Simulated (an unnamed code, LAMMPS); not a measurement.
# Ge well of 16 atomic layers along [001] in random Si0.2Ge0.8, interfaces sharp

Cell 17.11 × 17.11 × 57.48 Å, Si80Ge640, 720 atoms. Prepared with Tersoff's 1989 multicomponent potential (SiCGe.tersoff) in LAMMPS: minimisation of the atomic positions in this fixed cell, which the potential would shrink (pressure -3.2 GPa). 

That structure was relaxed on in the same fixed cell with PBE, support functions at accuracy medium on the grid of 370 eV (unnamed code). Basis: localised support functions (accuracy medium) on a full density matrix. k-points: zone centre alone; occupations: Fermi-Dirac, 0.010 eV; spin polarisation not allowed. Scalar-relativistic, no spin-orbit coupling.

Task: What does DFT change in the classical structure?

Result: The energy falls by 0.3 meV an atom over 3 steps; atoms move by 0.025 Å root mean square, 0.05 Å at most.
| quantity | classical minimum | after DFT steps |
|---|---|---|
| 4-fold atoms (%) | 100.0 | 100.0 |
| spread of bond angles (°) | 0.7 | 0.9 |
